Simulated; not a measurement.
Start from AlRu in the CsCl type structure (space group Pm-3m, No. 221; a = 2.9545 Å; relaxed with 0.1 eV smearing). Axes: x, y, z lie along the cube axes.

All numbers come from LDA (PAW, no SOC).

Strains are applied to the cell and any free atomic positions relax.

One change was made to it. Results:

```tsv
quantity	base	after
pressure (mean of the normal stresses, compression positive)	0.0 GPa	3.6 GPa
shortest interatomic distance	255.9 pm	254.6 pm
energy relative to the base (free energy F)	0 meV/atom	+3.3 meV/atom
```

Question: Which change produced these results?
A) uniaxial strain ε_zz = −0.50 %
B) uniaxial strain ε_zz = −1.50 %
C) uniaxial strain ε_zz = +1.00 %

Answer: B, uniaxial strain ε_zz = −1.50 %. For comparison, the energy relative to the base in the other runs: uniaxial strain ε_zz = −0.50 % gives +0.4 meV/atom; uniaxial strain ε_zz = +1.00 % gives +1.4 meV/atom.

No phonon test of stability was made. The final runs are not spin-polarised.
